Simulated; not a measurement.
One structure in several materials: (110) film, 9 layers, bare

Calculation: PBE (plane waves to 420 eV, PAW).

Model cells with vacuum, each cut from its own PBE crystal and relaxed in the symmetry of the start; in-plane lattice held, smallest surface cell. Spin was allowed only where a name says so.

Scalar-relativistic, no spin-orbit coupling.

| material | gap (eV) |
|---|---|
| AlAs (zinc blende) | 0.99 |
| ZnTe (zinc blende) | (withheld) |
| AlSb (zinc blende) | (withheld) |
| AlP (zinc blende) | 1.19 |

### Question
Complete the blanks.

### Answer

- ZnTe (zinc blende), gap (eV): 1.39
- AlSb (zinc blende), gap (eV): 0.70
